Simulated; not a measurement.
A bare Co wire along [11-20], 19 atoms a period, stretched and compressed along its axis from its relaxed period of 2.436 Å, atoms relaxed at each length.

Level of theory: PBE (plane waves to 420 eV, PAW). Mesh 1×1×26. Collinear spin, started with parallel moments, and moments remain. Periodic along z alone, with about 11 Å of vacuum beside it. An idealised model, cut from the bulk lattice. Symmetry and one short period hold its shape; lower forms weren't sought. No Hubbard term is applied. Fermi–Dirac width 0.05 eV. Buckling under compression is shut out by symmetry and the short period. Energies are free energies at a Fermi–Dirac width of 0.05 eV, from the unstrained cell.

```
strain (%)  energy (meV a period)  axial force (nN)
----------  ---------------------  ----------------
-1.5                          +47             -4.23
0.0                             0             -0.01
+1.5                          +40             +3.42
+3.0                         +152             +6.31
```

The slope of the force at zero strain is 260 nN.
